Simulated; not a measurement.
Run on Cu₂WSe₄ (I-42m, lowered to Fmm2 by moving the W atom; 7 atoms in the cell): relaxation of the atoms.

Method: LDA (PW92), default PAW files made with PBE (plane waves).

The change in words: one atom moved by 0.15 angstrom; relax: default → atoms; relax.f_tol: default → 0.2 eV/Å. Reference geometry:
```xyz
7
Lattice="-2.7662 2.7662 5.5787 2.7662 -2.7662 5.5787 2.7662 2.7662 -5.5787" Properties=species:S:1:pos:R:3 pbc="T T T"
Cu     2.7662     0.0000     0.0000
Cu     0.0000     2.7662     0.0000
W      0.0000     0.0000     0.0000
Se    -1.4261     1.4261     6.9745
Se     1.4261     1.4261     4.1829
Se     1.4261    -1.4261     6.9745
Se     1.3401     1.3401    -1.3958
```

Reference input (self-consistent single point, DFT, LDA (PW92), plane waves, default PAW files made with PBE): basis.ecutwfc = 420 eV; kpoints.mp_grid.grid = 5 5 5; hamiltonian.xc = lda; hamiltonian.pseudopotentials = {kind: paw} (the program's default PAW files); scf.occupations.method = fermi_dirac; scf.occupations.width = 0.05 eV. This run's input differs from it in these lines:

```diff
@@ -9,3 +9,3 @@
     - { symbol: Cu, position_ang: [0.000000, 2.766155, 0.000000] }
-    - { symbol: W, position_ang: [0.000000, 0.000000, 0.000000] }
+    - { symbol: W, position_ang: [0.000000, -0.000000, 0.150001] }
     - { symbol: Se, position_ang: [-1.426064, 1.426064, 6.974529] }
@@ -27,2 +27,4 @@
     width: 0.05
+relax:
+  f_tol: 0.2
 output:
```

Output, abridged:

```
   [... SCF lines of the steps left out ...]
relax step   1: F+E_penalty+E_count = -44775.81475248 eV  Δ(F+E_penalty+E_count) = +0.000e0 eV  max|allowed force component| = 3.522e0 eV/Å  Δτ_max = 0.0000 Å  (6 SCF iters, dr2 threshold 1.00e-4 eV, accepted)
relax step   2: F+E_penalty+E_count = -44776.05220764 eV  Δ(F+E_penalty+E_count) = -2.375e-1 eV  max|allowed force component| = 1.122e0 eV/Å  Δτ_max = 0.1581 Å  (7 SCF iters, dr2 threshold 1.00e-4 eV, accepted)
relax step   3: F+E_penalty+E_count = -44776.08101455 eV  Δ(F+E_penalty+E_count) = -2.881e-2 eV  max|allowed force component| = 5.763e-2 eV/Å  Δτ_max = 0.0330 Å  (6 SCF iters, dr2 threshold 7.87e-5 eV, accepted)
relax step   4: F+E_penalty+E_count = -44776.08101517 eV  Δ(F+E_penalty+E_count) = -6.246e-7 eV  max|allowed force component| = 5.762e-2 eV/Å  Δτ_max = 0.0000 Å  (5 SCF iters, accepted)
the relaxation is at rest under the 4 symmetry operations that the run kept from its start: a minimum is not shown …
Stability not checked: this state was not tested for a lower state beside it, because too few of the mixer's solves of this state at the end of the SCF gave a …
Free energy (F): -44776.081015 eV
Internal energy: -44776.081015 eV  (E = F + TS)
E sigma→0 (E₀):  -44776.081015 eV
Entropy (-TS):   -0.000000 eV (-0.000 meV/atom)
Fermi energy:    8.155949 eV
--- Forces (eV/Å), atoms counted from 1 ---
  atom   1  Cu    -0.00000000     0.00000000     0.02262678
   [... lines left out ...]
    - { symbol: W, position: [0.0022302158536144363, 0.0022302158536144324, -3.699090404090762e-18] }
    - { symbol: Se, position: [0.8820730781779841, 0.37032662621783385, 0.0] }
    - { symbol: Se, position: [0.6340151918010644, 0.6340151918010644, 0.51246536734599] }
    - { symbol: Se, position: [0.37032662621783385, 0.8820730781779841, 0.0] }
    - { symbol: Se, position: [0.12154982445507431, 0.12154982445507431, 0.48753463265401015] }
```

The run converged. 

Summary of the result:
- Free energy E − TS (on the zero of these files) = -44776.0810 eV
- Gap on the k-point mesh = 1.34 eV
- Pressure = -2.46 GPa
- Largest force (vector length) = 0.086 eV/Å
- Relaxation steps = 4

The starting cell comes from a database of computed structures (which also holds hypothetical and non-ambient phases and stackings), without a prior relaxation at this level. Its lattice was rescaled by up to half a per cent. For this run, on top of that: one atom moved by 0.15 angstrom. Spin-orbit coupling is off. The relaxation keeps the symmetry of its start, so its end need not be a minimum. The program's pressure includes its estimate of the finite-basis (Pulay) stress.

Cost on one core of a shared machine: roughly 3 min.

Keys are those of the program.
